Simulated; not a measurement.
Cell A: a slab of Al (fcc, Fm-3m) cut along (111), 9 atoms, hexagonal cell of 2.86 Å (7.1 Å²), symmetry P-3m1 within 0.02 Å, 18.7 Å thick under 16 Å of vacuum, in-plane vectors held at the crystal's; planes from bottom to top: Al × 9; all atoms within 0.5 Å of the crystal's sites, in a cell too small to show a reconstruction; spin state with PBE: run without spin, k-point mesh 18×18×1.
```
Al
1.0
    2.85711     0.00000     0.00000
    1.42856     2.47433     0.00000
    0.00000     0.00000    34.66258
Al
9
Cartesian
  1.42856   0.82478   7.98929
  2.85711   1.64955  10.34425
  0.00000   0.00000  12.66604
  1.42856   0.82478  15.00162
  2.85711   1.64955  17.33129
  0.00000   0.00000  19.66096
  1.42856   0.82478  21.99654
  2.85711   1.64955  24.31834
  0.00000   0.00000  26.67329
```

Cell B: a slab of W (bcc, Im-3m) cut along (110), 9 atoms, oblique cell of 3.18 × 2.76 Å (7.2 Å²), symmetry Cmmm within 0.02 Å, 17.9 Å thick under 16 Å of vacuum, in-plane vectors held at the crystal's; planes from bottom to top: W × 9; all atoms within 0.5 Å of the crystal's sites, in a cell too small to show a reconstruction; spin state with PBE: run without spin, k-point mesh 18×20×1.
```
W
1.0
    3.18384     0.00000     0.00000
    1.59192     2.25131     0.00000
    0.00000     0.00000    34.01049
W
9
Cartesian
  0.00000   0.00000   8.07499
  1.59192   0.00000  10.24412
  0.00000   0.00000  12.50439
  1.59192   0.00000  14.75441
  0.00000   0.00000  17.00525
  1.59192   0.00000  19.25609
  0.00000   0.00000  21.50610
  1.59192   0.00000  23.76638
  0.00000   0.00000  25.93550
```

Cell C: a slab of Pt (fcc, Fm-3m) cut along (111), 9 atoms, hexagonal cell of 2.81 Å (6.8 Å²), symmetry P-3m1 within 0.02 Å, 18.3 Å thick under 16 Å of vacuum, in-plane vectors held at the crystal's; planes from bottom to top: Pt × 9; all atoms within 0.5 Å of the crystal's sites, in a cell too small to show a reconstruction; spin state with PBE: run without spin, k-point mesh 19×19×1.
```yaml
crystal:
  lattice:
    - [2.80850, 0.00000, 0.00000]
    - [1.40425, 2.43224, 0.00000]
    - [0.00000, 0.00000, 34.34508]
  atoms:
    - { symbol: Pt, position: [0.33333, 0.33333, 0.23306] }
    - { symbol: Pt, position: [0.66667, 0.66667, 0.30028] }
    - { symbol: Pt, position: [0.00000, 0.00000, 0.36667] }
    - { symbol: Pt, position: [0.33333, 0.33333, 0.43322] }
    - { symbol: Pt, position: [0.66667, 0.66667, 0.50000] }
    - { symbol: Pt, position: [0.00000, 0.00000, 0.56678] }
    - { symbol: Pt, position: [0.33333, 0.33333, 0.63333] }
    - { symbol: Pt, position: [0.66667, 0.66667, 0.69972] }
    - { symbol: Pt, position: [0.00000, 0.00000, 0.76694] }
```

Computed with an electronic-structure code (plane waves, PAW), its PAW set soft_1, cutoff 500 eV. The structures are at rest with PBE, within the held lattices; other levels are single points on them. Neutral cells; Fermi-Dirac smearing of at most 0.10 eV in the solids, energies taken to zero width. The lattices are those relaxed with PBE, so at other levels the solids can be strained. Cells are local rest points, mostly with their start's symmetry. The runs are scalar-relativistic, without spin-orbit coupling. No correction for cell size. A dispersion term ran beside these levels; it doesn't touch the electrons. Vacuum level less Fermi level; the slabs are metallic.

Task: Put the candidates in order of work function (top face) (eV), highest first, for r2SCAN.

Result: C (5.74), B (4.86), A (4.11)

The program is a quantum-chemistry and plane-wave code.
